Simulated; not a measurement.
The parent structure is GaP in the zinc blende structure (space group F-43m, No. 216; a = 5.5060 Å). Axes: x, y, z lie along the cube axes.

Level of theory: Kohn–Sham DFT with the PBE functional, run with PAW and 420 eV plane waves, no spin-orbit coupling.

Strains are applied to the cell and any free atomic positions relax.

One change was made to it. Results:

| quantity | base | after |
|---|---|---|
| pressure (mean of the normal stresses, compression positive) | 0.01 GPa | -2.13 GPa |
| electron mass | 0.10 mₑ (at Γ) | 0.087 mₑ (at Γ) |
| energy relative to the base (free energy F) | 0 meV/atom | +7.1 meV/atom |
| gap character | direct at Γ | direct at Γ |

Problem. Which of these changes matches the shifts?
(A) uniaxial strain ε_zz = +0.50 %
(B) uniaxial strain ε_zz = +2.50 %
(C) uniaxial strain ε_zz = −1.50 %
(D) uniaxial strain ε_zz = +3.00 %
(E) uniaxial strain ε_zz = +1.50 %

Solution. D, uniaxial strain ε_zz = +3.00 %. For comparison, the electron mass in the other runs: uniaxial strain ε_zz = +2.50 % gives 0.089 mₑ (at Γ); uniaxial strain ε_zz = −1.50 % gives 0.99 mₑ along k, 0.23 mₑ across (off the special points); uniaxial strain ε_zz = +1.50 % gives 0.094 mₑ (at Γ); uniaxial strain ε_zz = +0.50 % gives 0.098 mₑ (at Γ).

Masses are band curvatures over ±0.01 Å⁻¹ around the edge. Along k means along the line from Γ to the band edge. Whether these cells are dynamically stable was not tested. The real GaP has an indirect gap at ambient pressure; PBE orders its close-lying valleys differently. Labels are those of the standard path for the cell's own space group.
